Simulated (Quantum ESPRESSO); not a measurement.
Worked example: self-consistent single point of the (111) slab of Mg (cut from a parent of space group no. 194; 16 atoms in the cell) in Quantum ESPRESSO.

Method of the run: PBE, SSSP 1.1.2 efficiency (PBE) pseudopotentials (plane waves; Quantum ESPRESSO).

```
Mg
1.0
    5.62568     0.00000     0.00000
   -2.81284    10.67426     0.00000
    0.00000     0.00000    17.88720
Mg
16
Direct
  0.36951   0.86401   0.40126
  0.12529   0.37559   0.35737
  0.66985   0.13137   0.33543
  0.58073   0.61980   0.37932
  0.85793   0.84086   0.48903
  0.61372   0.35244   0.44515
  0.15828   0.10823   0.42320
  0.06916   0.59665   0.46708
  0.34636   0.81772   0.57679
  0.10215   0.32929   0.53291
  0.64671   0.08508   0.51097
  0.55759   0.57351   0.55485
  0.83478   0.79457   0.66456
  0.59057   0.30614   0.62068
  0.13513   0.06193   0.59874
  0.04601   0.55036   0.64262
```

Reference input (self-consistent single point, DFT, PBE, plane waves, SSSP 1.1.2 efficiency (PBE) pseudopotentials): ecutwfc = 35 Ry; ecutrho = 280 Ry; occupations = smearing; smearing = fermi-dirac; degauss = 0.0036749 Ry; potentials = {Mg: Mg.pbe-n-kjpaw_psl.0.3.0.UPF}; K_POINTS = automatic 4 2 1 0 0 0; conv_thr = 1e-09 Ry; mixing_beta = 0.5. This run's input differs from it in these lines:

```diff
@@ -42,3 +42,3 @@
 K_POINTS automatic
-4 2 1  0 0 0
+12 6 1  0 0 0
 CELL_PARAMETERS angstrom
```

Output (repeated stretches shortened):

```
     Self-consistent Calculation

     iteration #  1     ecut=    35.00 Ry     beta= 0.50

     total energy              =    -537.32130069 Ry
     estimated scf accuracy    <       0.34208871 Ry

     iteration #  2     ecut=    35.00 Ry     beta= 0.50

     total energy              =    -537.37270999 Ry
     estimated scf accuracy    <       0.48291480 Ry

     iteration #  3     ecut=    35.00 Ry     beta= 0.50

     total energy              =    -537.44555150 Ry
     estimated scf accuracy    <       0.01846318 Ry

   [... 12 blocks of this kind left out ...]

     iteration # 16     ecut=    35.00 Ry     beta= 0.50

     total energy              =    -537.45205300 Ry
     estimated scf accuracy    <          4.4E-09 Ry

     iteration # 17     ecut=    35.00 Ry     beta= 0.50
     End of self-consistent calculation

     the Fermi energy is    -0.9162 ev

!    total energy              =    -537.45205300 Ry
     estimated scf accuracy    <          3.9E-10 Ry
     smearing contrib. (-TS)   =      -0.00476070 Ry
     internal energy E=F+TS    =    -537.44729230 Ry

     convergence has been achieved in  17 iterations

     Forces acting on atoms (cartesian axes, Ry/au):

     atom    1 type  1   force =    -0.00094915    0.00065710    0.00049851
     atom    2 type  1   force =     0.00050352   -0.00266246    0.00472382
     atom    3 type  1   force =     0.00037280    0.00250683    0.00934215
     atom    4 type  1   force =    -0.00052916   -0.00149745    0.00539427
     atom    5 type  1   force =    -0.00044080    0.00042366   -0.00578999
   [... lines left out ...]

     Total force =     0.026990     Total SCF correction =     0.000014

          total   stress  (Ry/bohr**3)                   (kbar)     P=       -8.03
  -0.00007613  -0.00000332   0.00000114          -11.20       -0.49        0.17
  -0.00000332  -0.00006962  -0.00000244           -0.49      -10.24       -0.36
   0.00000114  -0.00000244  -0.00001790            0.17       -0.36       -2.63

   JOB DONE.
```

The run converged in 17 iterations. Against the reference run the free energy rises by 17.2 meV/atom and the largest force hardly changes (0.281 to 0.286 eV/Å). The full log also holds: “c_bands:  1 eigenvalues not converged”.

The starting cell comes from a database of computed structures (which also holds hypothetical and non-ambient phases and stackings), without a prior relaxation at this level. The slab is cut from that crystal, and its faces are unrelaxed. Its lattice was rescaled in the plane by a random factor within 2.5 % of one. The two faces of this cut differ, and no dipole correction was used.

Cost on one core of a shared machine: roughly 30 min.
